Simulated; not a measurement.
A periodic model of amorphous gallium oxide (Ga₂₄O₃₆):

```
Ga2O3
1.0
    9.27045    -0.01973    -0.20051
   -0.01973     8.71869    -0.18708
   -0.20051    -0.18708     9.77356
Ga O
24 36
Direct
  0.64797   0.84923   0.30755
  0.88648   0.59943   0.33884
  0.48504   0.46860   0.23240
  0.02933   0.65070   0.99311
  0.16312   0.33437   0.80098
  0.24537   0.16886   0.30419
  0.13170   0.01966   0.00443
  0.74352   0.37770   0.62559
  0.04599   0.37323   0.13163
  0.29665   0.93814   0.56810
  0.53419   0.65777   0.51204
  0.43244   0.11704   0.86064
  0.62283   0.02418   0.62773
  0.29707   0.79063   0.18404
  0.70385   0.61631   0.83682
  0.78160   0.90248   0.91956
  0.86933   0.10142   0.20273
  0.69776   0.32786   0.00047
  0.96939   0.05861   0.69664
  0.00961   0.30649   0.47961
  0.03091   0.89054   0.39884
  0.50716   0.08137   0.13881
  0.38543   0.30380   0.59125
  0.23557   0.56478   0.41942
  0.96887   0.57084   0.15956
  0.13698   0.36869   0.33980
  0.44320   0.98270   0.70968
  0.60978   0.12994   0.96824
  0.09856   0.12635   0.83750
  0.61935   0.78350   0.91608
  0.92080   0.98152   0.04401
  0.41456   0.46253   0.47299
  0.31001   0.58854   0.23592
  0.17134   0.80186   0.02578
  0.16405   0.37818   0.61538
  0.78877   0.98792   0.74267
  0.65706   0.57665   0.64712
  0.61059   0.87111   0.49574
  0.89424   0.71511   0.86759
  0.90554   0.24330   0.63165
  0.59239   0.23276   0.60018
  0.56886   0.46255   0.06751
  0.75406   0.40974   0.83798
  0.84945   0.80909   0.31961
  0.09080   0.93989   0.58888
  0.20236   0.93346   0.30103
  0.97213   0.10617   0.37318
  0.36728   0.30028   0.78783
  0.85312   0.29157   0.12313
  0.10621   0.44999   0.95337
  0.61352   0.62041   0.33421
  0.31357   0.13054   0.48773
  0.33927   0.04861   0.00555
  0.84659   0.43544   0.44897
  0.47846   0.87514   0.19302
  0.68338   0.05336   0.24488
  0.06378   0.67220   0.42697
  0.12607   0.17781   0.14025
  0.42385   0.24900   0.23879
  0.34291   0.73787   0.52378
```

Methods: PBE, scalar-relativistic without spin-orbit coupling; r2SCAN, scalar-relativistic without spin-orbit coupling; HSE06, scalar-relativistic without spin-orbit coupling. Neutral PBE cell, which sets geometry, pressure and energy: sampling: a 2×2×2 Γ-centred mesh; Fermi-Dirac width 0.02 eV; no spin polarisation. Exact exchange is cut at the faces of this 9 Å cell, which leaves hybrid gaps a finite-size error.

It comes from a melt-quench run on a machine-learned potential (CHGNet), relaxed afterwards by DFT. O atoms were pushed apart under 1.9 Å during the dynamics, to hinder bonds among them. The hot cell started wider than the set density and was brought back towards it in steps. It is the lowest in DFT energy of 8 quenches. It is a model cell: composition and starting density were chosen by hand, and all elements were melted together. No dispersion term was used. Its density started from a set value of 4.60 and ended at 4.73 g/cm³. The quench (nominally 88 K/ps over its main leg) was far faster than any real one, so the model tends to hold more defects than a real film. Values belong to this one cell and scatter from quench to quench. Volume and shape were free in the relaxation.

Problem. Give the pressure, the energy against reference phases and the spacing of the highest filled and lowest empty levels.

Solution. 
- Pressure on a 2×2×2 Γ-centred mesh: 0.14 GPa
- Largest force and stress component on that mesh (the relaxation ran on the zone centre alone): 0.06 eV/Å and 0.2 GPa
- Energy relative to beta Ga2O3 (lowest mix at this level among the phases computed, not always the ambient ones): 0.103 eV/atom
- Level gap on a 2×2×2 Γ-centred mesh (PBE): 1.70 eV
- Level gap at the zone centre (PBE): 1.71 eV
- Level gap at the zone centre (r2SCAN): 2.24 eV
- Level gap at the zone centre (HSE06): 3.40 eV
- Distance between the nearest levels spread over more than a fifth of the atoms or a third of the atoms of their main element (six at least) (PBE, zone centre): 2.14 eV

Problem. At PBE and the zone centre, how localised are the states just below and above the Fermi level (participation number: the atoms over which a state spreads)?

Solution. The highest filled state is spread over 2.8 atoms' worth, largest on O42, with weights by element (charge in smoothed Voronoi cells) O 0.95, Ga 0.05. The lowest empty state is spread over 56.3 atoms' worth, largest on Ga5, with weights by element (charge in smoothed Voronoi cells) O 0.53, Ga 0.47.

At PBE the levels at the filled edge of the gap are localised (band-tail or defect states), and the nearest spread-out levels lie 2.1 eV apart at the zone centre.

Bonds are counted up to Ga-Ga 2.68 Å, Ga-O 2.30 Å, O-O 1.58 Å. Two cations that share two anions don't count as bonded, nor two that share one unless they lie closer than Ga-Ga 2.61 Å.

Added carriers, by HSE06, scalar-relativistic without spin-orbit coupling run with an electronic-structure code on the zone centre alone. Charged cells keep the cell fixed and stand in a uniform background, with no image correction, at a width of 0.01 eV; where the count is odd the moment is locked at 1 μB, unless the neutral cell bore moments. Each starts from the undistorted neutral geometry alone. The neutral cell was relaxed with HSE06 first, which gained 0.34 eV; moves count from there.

Problem. What happens at HSE06 when the cell takes an extra electron and the atoms relax?

Solution. Relaxation lowers the charged cell by 0.01 eV. The largest moves are O30 0.03 Å, O35 0.02 Å, O34 0.02 Å, O45 0.02 Å. The level that holds the added charge spreads over 56.2 atoms' worth, most on Ga19 (weight 0.03): a carrier spread over the cell. No bond crosses its cut-off with a change of over 0.15 Å (metal-metal contacts aside). No check was made that the neutral cell comes back, so the drop may hold annealing of the glass.
